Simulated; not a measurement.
Start from Se (space group P3_121, No. 152; a = 4.5066 Å, c = 4.9888 Å; made of chains).

All numbers come from r2SCAN, without spin-orbit coupling, earlier PAW set.

One change was made to it. Results:

| quantity | base | after |
|---|---|---|
| band gap | 1.33 eV | zero |
| density | 4.48 g/cm³ | 19.17 g/cm³ |
| shortest interatomic distance | 2.373 Å | 2.745 Å |

Q: Name the change that was made.
A. Se → Pt
B. Se → Br
C. Se → W

A: C, Se → W. For comparison, the shortest interatomic distance in the other runs: Se → Pt gives 2.603 Å; Se → Br gives 3.078 Å.

Stability against distortions was not tested. As relaxed here, Pt and Br are hypothetical simple cubic phases; real Pt is face-centred cubic and real Br a molecular crystal. All final runs are without spin polarisation. W (to Im-3m), Pt and Br (both to Pm-3m) changed symmetry on relaxing and left the parent's chain structure. No dispersion term is included, though the crystal is made of layers, chains or molecules, so its spacings can come out too wide.
